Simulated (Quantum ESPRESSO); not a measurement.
A working Quantum ESPRESSO input for Mg5Se (P1, 6 atoms in the cell) (DFT, PBEsol, plane waves, GBRV 1.5 ultrasoft (PBESOL) pseudopotentials):

```fortran
&CONTROL
  calculation = 'scf'
  outdir = './tmp'
  pseudo_dir = './'
  tprnfor = .true.
  tstress = .true.
/
&SYSTEM
  ibrav = 0
  nat = 6
  ntyp = 2
  ecutwfc = 40
  ecutrho = 200
  occupations = 'smearing'
  smearing = 'marzari-vanderbilt'
  degauss = 0.0147
/
&ELECTRONS
  conv_thr = 1.0d-9
  mixing_beta = 0.5
/
ATOMIC_SPECIES
Mg    24.3050  mg_pbesol_v1.4.uspp.F.UPF
Se    78.9710  se_pbesol_v1.uspp.F.UPF
CELL_PARAMETERS {angstrom}
   5.4204700000    -1.7205100000     0.0000000000
   5.4204700000     1.7205100000     0.0000000000
  -2.3904790000     0.0000000000     7.5514270000
ATOMIC_POSITIONS {angstrom}
Mg   10.3737678711    0.0008636960    0.3513074869
Mg    4.9988281263    0.0790763601    6.8035336699
Mg    2.0549822285   -0.0080502663    5.3376280064
Mg   -0.6804396462   -0.0982652081    4.0667832537
Mg    6.9930370501    0.0381677938    2.5285198167
Se    3.8164849450   -0.0117906550    2.3079048769
K_POINTS {automatic}
5 5 3  0 0 0
```

The run converged in 11 iterations: free energy E − TS -9101.9337 eV; Fermi level (on the code's own zero) 5.38 eV; pressure -0.86 GPa; largest force (vector length) 0.380 eV/Å. Each of these slips is then made, one at a time:

(1)
```diff
-  ecutrho = 200
```

(2)
```diff
-  ntyp = 2
+  ntyp = 1
```

**Question.** Predict the outcome of each change.

**Answer.** 
(1) Without this line the density cutoff falls back to the code's default, which is lower than 200 Ry here and gives a somewhat coarser grid, but does little harm in this case. The run converged in 11 iterations, and against the sound input the free energy stays essentially unchanged (within 1 meV/atom), the pressure stays at -0.86 GPa and the largest force stays at 0.380 eV/Å.

(2) A species count that does not match the list of species. The program stopped before any SCF iteration.
```
Error in routine read_cards (6):
species Se in ATOMIC_POSITIONS is nonexistent
```

The starting cell comes from a database of computed structures (which also holds hypothetical and non-ambient phases and stackings), without a prior relaxation at this level. Its atoms were displaced at random from the sites of space group no. 8. The run gives no clean gap (levels at the Fermi energy touch, overlap or are partly filled at this smearing), which alone does not show that the compound is a metal. Without a gap this mesh is coarse (it stands for a supercell whose shortest vector is 17 Å).

Left out of this page: 3 runs of the series outside the window shown, repeating another row's setting, or not comparable.
